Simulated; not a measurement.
This input is the reference run, SiC (space group P6_3mc, No. 186), computed with plane-wave PAW DFT at the PBEsol level (420 eV), no SOC, earlier PAW set:

Input:
```yaml
crystal:
  lattice:
    - [3.0789558559, 0, 0]
    - [-1.5394779279, 2.6664539883, 0]
    - [0, 0, 15.1071056877]
  atoms:
    - { symbol: Si, position: [0, 0, 0.9998185025] }
    - { symbol: Si, position: [0, 0, 0.4998185025] }
    - { symbol: Si, position: [0.6666666667, 0.3333333333, 0.8330981943] }
    - { symbol: Si, position: [0.3333333333, 0.6666666667, 0.3330981943] }
    - { symbol: Si, position: [0.6666666667, 0.3333333333, 0.1666041083] }
    - { symbol: Si, position: [0.3333333333, 0.6666666667, 0.6666041083] }
    - { symbol: C, position: [0, 0, 0.874468119] }
    - { symbol: C, position: [0, 0, 0.374468119] }
    - { symbol: C, position: [0.6666666667, 0.3333333333, 0.7081021785] }
    - { symbol: C, position: [0.3333333333, 0.6666666667, 0.2081021785] }
    - { symbol: C, position: [0.6666666667, 0.3333333333, 0.0416088973] }
    - { symbol: C, position: [0.3333333333, 0.6666666667, 0.5416088973] }
basis: { ecutwfc: 420, ecutrho_ratio: 4, xc_grid: 2, fft_grid_basis: typed }
kpoints: { mp_grid: { grid: [10, 10, 2] } }
hamiltonian:
  xc: pbesol
  dispersion: none
  pseudopotentials: { paw: { folder: ./paw }, kind: paw }
scf: { occupations: { method: fermi_dirac, width: 0.05 }, convergence: { dr2_threshold: 0.0000000012 } }
output: { forces: true, stress: true }
```

Write the input for this change: the symmetric strain tensor [0.0192 -0.0020 -0.0033; -0.0020 -0.0079 -0.0033; -0.0033 -0.0033 -0.0092]; the atoms relax in the strained cell.


Input:
```yaml
crystal:
  lattice:
    - [3.1380718083, -0.0061579117, -0.0103145021]
    - [-1.5743688121, 2.6484679577, -0.0036420471]
    - [-0.0506088041, -0.0498534488, 14.9681203154]
  atoms:
    - { symbol: Si, position: [0, 0, 0.9998185025] }
    - { symbol: Si, position: [0, 0, 0.4998185025] }
    - { symbol: Si, position: [0.6666666667, 0.3333333333, 0.8330981943] }
    - { symbol: Si, position: [0.3333333333, 0.6666666667, 0.3330981943] }
    - { symbol: Si, position: [0.6666666667, 0.3333333333, 0.1666041083] }
    - { symbol: Si, position: [0.3333333333, 0.6666666667, 0.6666041083] }
    - { symbol: C, position: [0, 0, 0.874468119] }
    - { symbol: C, position: [0, 0, 0.374468119] }
    - { symbol: C, position: [0.6666666667, 0.3333333333, 0.7081021785] }
    - { symbol: C, position: [0.3333333333, 0.6666666667, 0.2081021785] }
    - { symbol: C, position: [0.6666666667, 0.3333333333, 0.0416088973] }
    - { symbol: C, position: [0.3333333333, 0.6666666667, 0.5416088973] }
basis: { ecutwfc: 420, ecutrho_ratio: 4, xc_grid: 2, fft_grid_basis: typed }
kpoints: { mp_grid: { grid: [10, 10, 2] } }
hamiltonian:
  xc: pbesol
  dispersion: none
  pseudopotentials: { paw: { folder: ./paw }, kind: paw }
scf: { occupations: { method: fermi_dirac, width: 0.05 }, convergence: { dr2_threshold: 0.0000000012 } }
relax: { f_tol: 0.005, max_steps: 50 }
output: { forces: true, stress: true }
checkpoint: { write: state.ck, write_every: 1000 }
```
This is the input that was run.

No phonon test of stability was made.
